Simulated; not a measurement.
## Effect of Li interstitial (started 2.12 Å from the nearest host atom) on ZnS

Base system: a 24-atom supercell of ZnS in the wurtzite structure (space group P6_3mc, No. 186; a = 3.7823 Å, c = 6.2079 Å) at its relaxed geometry.

Now apply this change: a neutral Li interstitial (started 2.12 Å from the nearest host atom), atoms relaxed at fixed cell.

Level of theory: PBEsol (plane waves to 420 eV, PAW, spin-orbit coupling left out), earlier PAW set. Γ-centred 3×4×4 mesh, Fermi–Dirac width 0.01 eV.

```tsv
quantity	base	changed	shift
pressure	0.0 GPa	2.1 GPa	+2.1 GPa
gap of the supercell	2.15 eV	zero	–
total moment of the cell	–	0.0 μB	–
final site of the added atom	–	6 S at 2.45–2.89 Å (octahedral)	–
```

In so small a cell the defect repeats every few ångströms: this is an ordered compound, not a dilute defect. The mesh was chosen for an insulator and is coarse for the gapless case. The cell with Li has no symmetry (P1), so none held the atoms in place, but a lower site for Li was not ruled out. Seeded moments were not kept for Li interstitial (started 2.12 Å from the nearest host atom). The defect cell is spin-polarised and ends with 0.0 μB.

The program is a quantum-chemistry and plane-wave code.
